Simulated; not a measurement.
```xyz
9
Lattice="2.8544 0.0000 0.0000 -1.4272 2.4720 0.0000 0.0000 0.0000 21.1961" Properties=species:S:1:pos:R:3 pbc="T T T"
Al     0.0000     0.0000     0.0071
Al     0.0000     3.2960     2.3551
Al     0.0000     1.6480     4.7032
Al     0.0000     3.2960     7.0725
Al     0.0000     1.6480     9.4205
Al     0.0000     0.0000    11.7685
Al     0.0000     1.6480    14.1379
Al     0.0000     0.0000    16.4859
Al     0.0000     3.2960    18.8339
```

Calculation: PBE (plane waves to 420 eV, PAW). Scalar-relativistic, without spin–orbit coupling. Its k-point mesh 27×27×5, Fermi–Dirac width 0.1 eV.

Task: Which polytype is this, and how does it compare with the cubic form?

Result: Al 9R (hch), stacking ACBCBABAC, hexagonality 67 %, space group R-3m (a stacking that need not occur in nature); +19 meV/atom against 3C, layer spacing over a = 0.8251 (ideal 0.8165).
